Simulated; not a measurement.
The reference is MgS in the rock salt structure (space group Fm-3m, No. 225; a = 5.1551 Å).

Modification: a free-standing slab of 2 layers (4 atoms, 2 a layer) is cut along the (001) face (each layer holds one Mg and one S), with 15 Å of vacuum and the in-plane cell relaxed.

Levels (PAW): PBE-D3(BJ) (420 eV, no spin-orbit coupling); r2SCAN (500 eV, no SOC); HSE06 (420 eV, no spin-orbit coupling).

One geometry, relaxed with PBE-D3(BJ), under each level:

| level | band gap | lowest conduction level above the VBM at special points |
|---|---|---|
| PBE-D3(BJ) | 3.42 eV | M 3.42 eV; Γ 3.64 eV; X 4.98 eV |
| r2SCAN | 4.04 eV | M 4.04 eV; Γ 4.41 eV; X 5.56 eV |
| HSE06 | 4.46 eV | M 4.46 eV; Γ 4.65 eV; X 5.98 eV |

Single points use the geometry relaxed with PBE-D3(BJ). HSE06 gaps are upper bounds (no full band path). Stability against distortions was not tested. The base started in Pnma and relaxed to Fm-3m at this level. Labels are those of the standard path for the cell's own space group.
